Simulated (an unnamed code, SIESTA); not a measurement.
A SIESTA input for a relaxation of cell and atoms of NaPt₂ (Fd-3m, 6 atoms in the cell) (DFT, LDA PW92, numerical atomic orbitals DZP, PseudoDojo LDA standard norm-conserving potentials (rewritten from UPF to PSML)):

```
# files in the folder: Na.psml Pt.psml (PseudoDojo LDA standard)
SystemName  NaPt2
SystemLabel NaPt2

NumberOfAtoms                6
NumberOfSpecies              2
%block ChemicalSpeciesLabel
  1 11 Na
  2 78 Pt
%endblock ChemicalSpeciesLabel
LatticeConstant              1.0 Bohr
%block LatticeVectors
     0.000000000    7.090913824    7.090913824
     7.090913824    0.000000000    7.090913824
     7.090913824    7.090913824    0.000000000
%endblock LatticeVectors
AtomicCoordinatesFormat      Ang
%block AtomicCoordinatesAndAtomicSpecies
     3.752350000    3.752350000    3.752350000  1
     5.628525000    5.628525000    5.628525000  1
     0.938087500    0.938087500    0.938087500  2
     0.938087500    2.814262500    2.814262500  2
     2.814262500    2.814262500    0.938087500  2
     2.814262500    0.938087500    2.814262500  2
%endblock AtomicCoordinatesAndAtomicSpecies

XC.functional                LDA
XC.authors                   PW92
PAO.BasisSize                DZP
PAO.EnergyShift              0.01 Ry
MeshCutoff                   300 Ry
%block kgrid.MonkhorstPack
    8   0   0  0.0
    0   8   0  0.0
    0   0   8  0.0
%endblock kgrid.MonkhorstPack
OccupationFunction           FD
ElectronicTemperature        0.1 eV

MaxSCFIterations             150
SCF.Mixer.Method             Broyden
SCF.Mixer.Weight             0.25
SCF.Mixer.History            6
SCF.DM.Tolerance             1.0E-05
Diag.ParallelOverK           true
MD.TypeOfRun                 CG
MD.Steps                     40
MD.MaxForceTol               0.02 eV/Ang
MD.VariableCell              true
MD.MaxStressTol              0.05 GPa
WriteForces                  true
```

### Question
Translate this input to the unnamed code.

### Answer
One input that does it (others would too):

Unnamed-code input:
```yaml
# NaPt2
crystal:
  lattice:
    - [0.000000, 3.752350, 3.752350]
    - [3.752350, 0.000000, 3.752350]
    - [3.752350, 3.752350, 0.000000]
  atoms:
    - { symbol: Na, position: [0.500000, 0.500000, 0.500000] }
    - { symbol: Na, position: [0.750000, 0.750000, 0.750000] }
    - { symbol: Pt, position: [0.125000, 0.125000, 0.125000] }
    - { symbol: Pt, position: [0.625000, 0.125000, 0.125000] }
    - { symbol: Pt, position: [0.125000, 0.125000, 0.625000] }
    - { symbol: Pt, position: [0.125000, 0.625000, 0.125000] }
basis:
  ecutwfc: 420.0
kpoints:
  mp_grid:
    grid: [8, 8, 8]
hamiltonian:
  xc: lda
  pseudopotentials:
    paw: { folder: ./paw }
    kind: paw
scf:
  occupations:
    method: fermi_dirac
    width: 0.1
relax:
  cell: {}
output:
  forces: true
  eigenvalues: true
  stress: true
```

Basis, cutoffs, solver keys and any potentials are the target program's own. This input uses DFT, LDA (PW92), plane waves, PAW files made with PBE. LDA parametrisations can differ slightly between programs.

The starting cell comes from a database of computed structures (which also holds hypothetical and non-ambient phases and stackings), without a prior relaxation at this level.
